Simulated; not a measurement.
Take MoS₂ in the 3R-MoS2 type structure (space group R3m, No. 160; layered, stacked along the Cartesian z axis) as the base.

```xyz
3
Lattice="1.5578 0.8994 5.7855 -1.5578 0.8994 5.7855 0.0000 -1.7988 5.7855" Properties=species:S:1:pos:R:3 pbc="T T T"
Mo     0.0000     0.0000     0.0007
S      0.0000     0.0000    13.1296
S      0.0000     0.0000    10.0110
```

Cartesian axes are those of the cell as printed.

The values are results of PBEsol-D3(BJ) (PAW; 420 eV plane waves; no spin-orbit coupling), not measurements.

Strains are applied to the cell and any free atomic positions relax; under biaxial strain the out-of-plane vector relaxes too.

One change was made to it. Results:

The hole mass becomes 1.2 mₑ along k, 0.45 mₑ across (at T) (base: 1.1 mₑ along k, 0.46 mₑ across (at T)); the pressure (mean of the normal stresses, compression positive) goes from zero to 1.1 kbar; the band gap drops by 0.01 eV (0.50 eV → 0.49 eV).

Question: Which change produced these results?
A) uniaxial strain ε_yy = +5.69 %
B) uniaxial strain ε_zz = −0.23 %
C) biaxial strain −3.39 %, plane normal [001], relaxed out of plane
D) isotropic strain +4.45 %

Answer: B, uniaxial strain ε_zz = −0.23 %. For comparison, the band gap in the other runs: isotropic strain +4.45 % gives 0.37 eV; uniaxial strain ε_yy = +5.69 % gives 0.43 eV; biaxial strain −3.39 %, plane normal [001], relaxed out of plane gives 0.61 eV.

Effective masses come from finite differences of ±0.01 Å⁻¹. Along k means along the line from Γ to the band edge. No phonon test of stability was made.
